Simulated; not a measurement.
Starting geometry of a relaxation of a model of amorphous Ga24O38Zr, as a machine-learned potential (CHGNet) left it. It is a model cell: composition and starting density were chosen by hand, and all elements were melted together.

```
CELL_PARAMETERS angstrom
      9.22646     0.00000     0.00000
      0.00000     9.22646     0.00000
      0.00000     0.00000     9.22646
ATOMIC_POSITIONS crystal
  Ga 0.70609 0.06433 0.06601
  Ga 0.51664 0.50326 0.51014
  Ga 0.81620 0.33025 0.89214
  Ga 0.04798 0.66553 0.15832
  Ga 0.05895 0.09880 0.00809
  Ga 0.74447 0.78492 0.27173
  Ga 0.95434 0.29411 0.60972
  Ga 0.37670 0.00134 0.91514
  Ga 0.76502 0.72878 0.93455
  Ga 0.33116 0.66478 0.68226
  Ga 0.49853 0.34038 0.23083
  Ga 0.86663 0.97692 0.74522
  Ga 0.14371 0.83631 0.86010
  Ga 0.53138 0.00390 0.35425
  Ga 0.23624 0.16101 0.42636
  Ga 0.26254 0.78538 0.36419
  Ga 0.98132 0.57700 0.77101
  Ga 0.51739 0.50719 0.87058
  Ga 0.90689 0.08466 0.37502
  Ga 0.84100 0.47678 0.38559
  Ga 0.13404 0.33079 0.19902
  Ga 0.45575 0.67076 0.12861
  Ga 0.95476 0.76216 0.53010
  Ga 0.21850 0.31077 0.80271
  O  0.81547 0.53357 0.88321
  O  0.62648 0.46491 0.34201
  O  0.21837 0.96209 0.03272
  O  0.11522 0.70721 0.66837
  O  0.01811 0.36667 0.80207
  O  0.93367 0.49647 0.57155
  O  0.60070 0.02387 0.53737
  O  0.54314 0.81261 0.25714
  O  0.61389 0.33236 0.85665
  O  0.56302 0.69707 0.95894
  O  0.84233 0.69547 0.12778
  O  0.56781 0.04328 0.91445
  O  0.34966 0.15871 0.78699
  O  0.79247 0.68038 0.43125
  O  0.80704 0.18023 0.72598
  O  0.30707 0.31527 0.30610
  O  0.46547 0.47056 0.08457
  O  0.05256 0.01618 0.81898
  O  0.81151 0.92802 0.95145
  O  0.93129 0.96880 0.53834
  O  0.14926 0.23718 0.58790
  O  0.32753 0.98113 0.39215
  O  0.47916 0.31200 0.55529
  O  0.33345 0.83922 0.79057
  O  0.35439 0.64437 0.47877
  O  0.54018 0.60216 0.68196
  O  0.08004 0.14119 0.27944
  O  0.31442 0.48992 0.80254
  O  0.85000 0.26927 0.43242
  O  0.77679 0.98566 0.25644
  O  0.17200 0.26757 0.01406
  O  0.07206 0.67370 0.95159
  O  0.84943 0.76966 0.72813
  O  0.55767 0.14874 0.20673
  O  0.26575 0.69574 0.18225
  O  0.86766 0.19996 0.04122
  O  0.00341 0.47627 0.24116
  O  0.06241 0.77214 0.34793
  Zr 0.56049 0.17105 0.69599
```

All values below come from PBE, scalar-relativistic without spin-orbit coupling (plane waves to 420 eV, PAW). Sampling: the zone centre alone; Fermi-Dirac width 0.02 eV; no spin polarisation. The cell may change its shape at fixed volume.

Bonds are counted up to Ga-Ga 2.68 Å, Ga-O 2.52 Å, Ga-Zr 3.05 Å, O-O 1.58 Å, O-Zr 2.65 Å, Zr-Zr 3.41 Å. Two cations that share two anions don't count as bonded, nor two that share one unless they lie closer than Ga-Ga 2.61 Å, Ga-Zr 2.96 Å, Zr-Zr 3.32 Å.

Task: What does the relaxation do?

Result: The energy falls by 5 meV/atom in 10 steps, and the largest force component goes from 0.43 to 0.019 eV/Å. Self-consistency was reached. Stress components of up to 0.6 GPa stay. Mean coordination at one set of cut-offs (metal atoms count anions alone where O, N, F or Cl are present): Ga 4.67 to 4.71, O 3.11 to 3.13, Zr 6.00 to 6.00.

Task: Which 6 atoms move most, and how (Å, apart from the cell's own change and a common shift)?

Result: 
```json
[
 {"atom": "Ga15", "dx": "-0.13", "dy": "-0.15", "dz": "-0.09"},
 {"atom": "O47", "dx": "0.14", "dy": "0.09", "dz": "0.07"},
 {"atom": "O51", "dx": "-0.12", "dy": "-0.02", "dz": "-0.11"},
 {"atom": "O48", "dx": "0.04", "dy": "0.01", "dz": "0.12"},
 {"atom": "Ga19", "dx": "-0.13", "dy": "0.00", "dz": "0.00"},
 {"atom": "Ga2", "dx": "0.06", "dy": "0.11", "dz": "0.00"}
]
```
